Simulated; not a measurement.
```xyz
20
Lattice="2.5769 -4.4633 0.0000 2.5479 1.4710 4.6461 -5.2306 -3.0199 4.7462" Properties=species:S:1:pos:R:3 pbc="T T T"
Zn    -2.7142    -1.5292     5.3682
Li     2.6012    -1.4909     5.4944
Zn    -0.0661    -0.0760     2.9951
Li    -0.0289    -2.9751     7.8675
Ti    -0.0063    -0.0011    -0.0361
Nb     0.0385    -2.9806     4.7486
Ti    -2.6195    -1.5149     2.3370
Nb     2.6302    -1.4297     2.3755
O     -0.6696    -4.5298     3.8621
O      1.8506    -0.0534     3.7662
O     -1.0391    -1.6944     3.8123
O     -1.1301    -4.6902     8.5181
O     -3.6241    -2.7940     3.8859
O      1.6364    -2.8429     3.7695
O      0.8406    -4.3439     6.1393
O      0.9345    -1.2684     1.4890
O      0.5654    -1.5870     6.1449
O     -2.0253    -6.0260     6.1854
O      0.9605    -4.6949     1.5128
O     -1.6822    -3.1346     6.1426
```

Levels used, each named beside its values: PBE (plane waves to 420 eV, PAW); HSE06 (plane waves to 420 eV, PAW). Geometries and values that name no level are of the first. No spin–orbit coupling; the runs are not spin-polarised; PBE gaps are too small against experiment. Its k-point mesh 4×4×3, Fermi–Dirac width 0.01 eV. HSE06 ran on meshes of its own (3×3×2); its edges and gaps are taken over the mesh and over extra points off it, mostly where PBE has its edges.

### Question
Give the composition and order of this alloy cell, and its volume, bond lengths and gap.

### Answer
A 20-atom cell of (Li,Zn)(Nb,Ti)O3 started in the LiNbO3 type structure, site fractions Li 0.500, Zn 0.500, Nb 0.500, Ti 0.500, short-range order -0.33 in the first shell of the mixed sites (0 is random, a negative value favours unlike neighbours), space group Pc at the end.
The volume per atom is 10.83 Å³ and the O–Zn bonds comes out as 2.132 Å on average, from 2.058 to 2.292 (12). The O–Ti bonds is 2.030 Å on average, from 1.825 to 2.246 (12) and the Nb–O bonds is 2.015 Å on average, from 1.879 to 2.220 (12). The Nb–Zn bonds is 3.264 Å on average, from 3.080 to 3.408 (8). The check of the structure type comes out as not passed: over a tenth of the atoms count other neighbours than the ideal type within 1.2 times their shortest bond (scaled by covalent radii), so no mixing enthalpy is given. The PBE gap over the mesh and listed points off it is 2.95 eV and the HSE06 gap (3×3×2 mesh) comes out as 4.46 eV.
